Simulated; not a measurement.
ScGe (Cmcm), PBEsol, DFPT electron-phonon coupling, linearised Boltzmann equation: phonon-limited resistivity 56.7 μΩ·cm at 300 K along x (a = (1.99, -5.00, 0.00) Å; b = (1.99, 5.00, 0.00) Å; c = (0.00, 0.00, 3.74) Å), 78.2 μΩ·cm at 400 K, current-weighted mean free path 8.7 nm.

### Question
Estimate the electronic thermal conductivity at 300 K by the Wiedemann-Franz law (L₀ = 2.44×10⁻⁸ W·Ω/K²).

### Answer
L₀T/ρ = 2.44×10⁻⁸ × 300/(56.7×10⁻⁸) = 12.9 W/(m·K). Inelastic scattering puts the true Lorenz number somewhat under L₀ near and below the Debye temperature.

### Question
What temperature coefficient of resistance follows, and how does it compare with 1/T?

### Answer
(ρ₄₀₀ − ρ₃₀₀)/(100 K × ρ₃₀₀) = 3.79×10⁻³ K⁻¹, against 1/T = 3.33×10⁻³ K⁻¹ for a resistivity proportional to T. It lies higher because phonons are still being populated at 300 K; impurities would add a constant and lower it.

### Question
Estimate the resistivity of a 40 nm square wire with diffuse walls from ρ ≈ ρ₀(1 + 3ℓ/4d).

### Answer
1 + 0.75 × 8.7/40 = 1.16, so ρ ≈ 65.9 μΩ·cm and a line 1 μm long has 412 Ω. The formula is the free-electron limit for d well above ℓ; grain boundaries add to it.

A metal at this level (no band gap). Only scattering by harmonic phonons is included (no impurities, grain boundaries, electron-electron scattering or thermal expansion). Spin-orbit coupling is left out. Halving the electron mesh (24x24x24) moves the resistivity by up to 3 % at 300 K, the mean free path by up to 2 %. Smearing 0.20 eV; phonons on a 4x4x4 q mesh, which this run doesn't test.
